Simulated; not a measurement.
The reference is SiSe$_{2}$ (space group Ibam, No. 72; a = 6.301 Å, b = 9.302 Å, c = 5.856 Å; made of chains).

Modification: a hydrostatic pressure of 0.3 GPa.

Levels (PAW): PBEsol (420 eV, without spin-orbit coupling); r2SCAN (500 eV, scalar-relativistic without spin-orbit coupling).

The geometry is relaxed with PBEsol.

| Quantity | Result |
|---|---|
| PBEsol lowest conduction level above the VBM at special points | X 1.55 eV; Λ₀ 1.95 eV; G₀ 1.95 eV; Σ₀ 2.00 eV |
| PBEsol smallest direct gap | 1.64 eV |
| PBEsol pressure | 0.30 GPa |

With r2SCAN at the same geometry, the lowest conduction level above the VBM at special points becomes X 1.96 eV; Λ₀ 2.38 eV; G₀ 2.38 eV; Σ₀ 2.42 eV (PBEsol: X 1.55 eV; Λ₀ 1.95 eV; G₀ 1.95 eV; Σ₀ 2.00 eV); the smallest direct gap rises by 0.41 eV, from 1.64 eV to 2.05 eV; the pressure goes up by 0.24 GPa, from 0.30 GPa to 0.54 GPa.

Single points use the geometry relaxed with PBEsol. Their cutoffs differ, which shifts pressures a little. Load acts through the strain it causes; cell and atoms are relaxed under it. No phonon test of stability was made. No dispersion term is included in the PBEsol runs.
